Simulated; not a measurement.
Input:

End structure of the (000-1) surface of wurtzite AlN, N-terminated, 2x2 with 3 H on 4 top atoms (bottom of the slab: 3 H on 4 bottom sites):

```xyz
46
Lattice="6.2605 0.0000 0.0000 -3.1303 5.4218 0.0000 0.0000 0.0000 29.5000" Properties=species:S:1:pos:R:3 pbc="T T T"
Al     1.5408     0.9176     9.5882
Al     4.7195     0.9176     9.5880
Al    -0.0001     3.5866     9.5880
Al     3.1301     3.6146     9.9775
N     -0.0001     1.8073    10.3146
N      3.1303     1.8040    10.2865
N     -1.5623     4.5197    10.2865
N      1.5622     4.5198    10.2862
Al     0.0000     1.8073    12.1937
Al     3.1303     1.8073    12.1937
Al    -1.5651     4.5181    12.1937
Al     1.5651     4.5181    12.1937
N      1.5651     0.9036    12.7882
N      4.6954     0.9036    12.7882
N      0.0000     3.6145    12.7882
N      3.1303     3.6145    12.7882
Al     1.5651     0.9037    14.6813
Al     4.6952     0.8996    14.6869
Al     0.0034     3.6167    14.6869
Al     3.1265     3.6167    14.6987
N      0.0012     1.8065    15.3053
N      3.1288     1.8073    15.3058
N     -1.5659     4.5194    15.3058
N      1.5655     4.5179    15.3259
Al    -0.0094     1.8127    17.1963
Al     3.1394     1.8124    17.1980
Al    -1.5650     4.5076    17.1980
Al     1.5649     4.5183    17.2399
N      1.5651     0.9037    17.8323
N      4.6953     0.9195    17.8315
N     -0.0138     3.6066    17.8315
N      3.1439     3.6066    17.8316
Al     1.5650     0.9037    19.7050
Al     4.6953     0.8336    19.7385
Al     0.0606     3.6496    19.7385
Al     3.0694     3.6497    19.7387
N     -0.0010     1.8078    20.3139
N      3.1310     1.8078    20.3140
N     -1.5652     4.5172    20.3140
N      1.5650     4.5182    20.2955
H      1.5551     0.9094     8.0003
H      4.7052     0.9097     8.0001
H     -0.0003     3.6029     8.0001
H      0.0121     1.8002    21.3421
H      3.1179     1.8000    21.3421
H     -1.5650     4.5325    21.3421
```

Slab: 46 atoms, 13.3 Å thick at the start with caps and adatoms (thin: gaps and levels are the slab's own); k 3x3x1, smearing 0.025 eV, dipole-corrected; single point; on the structure that PBE left under its start's symmetry; no spin, no spin-orbit, no U.

Problem. Predict the highest filled level below the top vacuum level from the program with HSE06, at the PBE geometry.

Solution. 3.75 eV

Problem. What is the computed gap of the slab on its k-mesh (HSE06, at the PBE geometry)?

Solution. 2.90 eV
